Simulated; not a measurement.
YN (Fm-3m), r2SCAN, rigid bands run with an electronic-structure code: Condition of this run: functional r2SCAN on the same cell. band gap 0.54 eV, N_c = 1.24e19 cm⁻³ and N_v = 3.77e19 cm⁻³ at 300 K, conductivity masses of 0.216 mₑ (electrons) and 0.507 mₑ (holes). Take k_BT = 0.02585 eV.

Task: What thermal injection velocity √(2k_BT/πm) limits a ballistic channel?

Result: 1.16e7 cm/s for electrons and 7.56e6 cm/s for holes, a ratio of √(m_h/m_e) = 1.53, for dilute carriers.

Task: A film of it is 8 nm thick. Estimate the confinement energies in an infinite well.

Result: ħ²π²/(2m t²) = 0.376 eV·nm²/(m/mₑ × t²) gives 27.2 meV for electrons and 11.6 meV for holes, so the gap would widen to about 0.58 eV. Finite barriers and nonparabolic bands lower this, and with several valleys or bands the heaviest mass along the normal sets the lowest level, not this average.

Task: What built-in voltage has an abrupt junction with N_A = 1e16 and N_D = 1e18 cm⁻³, all dopants ionised?

Result: V_bi = E_g/e − (k_BT/e) ln(N_c N_v/(N_A N_D)) = 0.54 − 0.02585 × 10.75 = 0.26 V. It follows the computed gap one for one.

Rigid, parabolic bands with the computed gap; masses take one relaxation time for all states. Spin-orbit coupling is left out; where it splits the top of the valence band, N_v and the p-type Seebeck coefficient come out somewhat high without it. Geometry: cell and atoms relaxed with PBEsol.
